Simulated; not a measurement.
Take BP in the zinc blende structure (space group F-43m, No. 216; a = 4.5483 Å) as the base. Axes: x, y, z lie along the cube axes.

Method: PBE (PAW; 420 eV plane waves; no spin-orbit coupling), earlier PAW set.

Before the change:

| Property | Result |
|---|---|
| Smallest direct gap | 3.39 eV |

The change: uniaxial strain ε_xx = −0.44 %, all other strain components held at zero, atoms relaxed at fixed cell.

Problem. Estimate the effect on the smallest direct gap and stress.

Solution. The smallest direct gap decreases by 0.039 eV (3.39 eV → 3.36 eV); the stress (xx, yy, zz, yz, xz, xy; compression positive) amounts to (1.50, 0.33, 0.33, 0.00, 0.00, 0.00) GPa.

No phonon test of stability was made.
